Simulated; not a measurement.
Data:

End structure of Cl on the 1x1 (0001) surface of hexagonal WC (cut with top plane W), one in a 2x2 cell, started at the site 'over C at depth 1.4 Å':

```xyz
29
Lattice="5.8441 0.0000 0.0000 -2.9221 5.0611 0.0000 0.0000 0.0000 28.0000" Properties=species:S:1:pos:R:3 pbc="T T T"
W      0.0000     0.0000     9.7753
W     -1.4610     2.5306     9.7753
W      2.9221     0.0000     9.7753
W      1.4610     2.5306     9.7753
C      1.4610     0.8435    11.1335
C      0.0000     3.3741    11.1335
C      4.3831     0.8435    11.1335
C      2.9221     3.3741    11.1335
W      0.0000     0.0000    12.5749
W     -1.4610     2.5306    12.5749
W      2.9221     0.0000    12.5749
W      1.4610     2.5306    12.5749
C      1.4610     0.8435    14.0102
C      0.0003     3.3743    14.0033
C      4.3831     0.8431    14.0033
C      2.9217     3.3743    14.0033
W     -0.0001    -0.0001    15.4234
W     -1.4610     2.5306    15.4203
W      2.9222    -0.0001    15.4234
W      1.4610     2.5307    15.4234
C      1.4610     0.8435    16.8967
C     -0.0075     3.3698    16.8655
C      4.3831     0.8522    16.8655
C      2.9296     3.3698    16.8655
W     -0.0455    -0.0263    18.2284
W     -1.4610     2.5306    18.2166
W      2.9676    -0.0263    18.2284
W      1.4610     2.5832    18.2284
Cl     1.4610     0.8435    20.0212
```

Set-up: 29 atoms, 8.4 Å thick at the start under the adsorbate (thin: gaps and levels are the slab's own); mesh 6x6x1; 0.1 eV smearing; dipole correction on; 12 atoms held, the rest relaxed; symmetry of the start imposed; no spin, no spin-orbit, no U, no dispersion correction. At the end it is bonded to 3 W. In PBE it is, or lies within 0.03 eV of, the lowest of the starts that converged.

A negative adsorption energy means that the adsorbate is more stable on the surface than in its reference.

Problem. Estimate the work function of the top face that PBE returns for this input.

Solution. 4.02 eV

Problem. Estimate the adsorption energy against ½ Cl2(g) that PBE returns for this input.

Solution. -2.83 eV

Problem. Give the change of the step from the bottom to the top vacuum level, against the clean slab at the level PBE.

Solution. -0.86 eV

Problem. Predict the change of the work function from PBE.

Solution. -0.88 eV
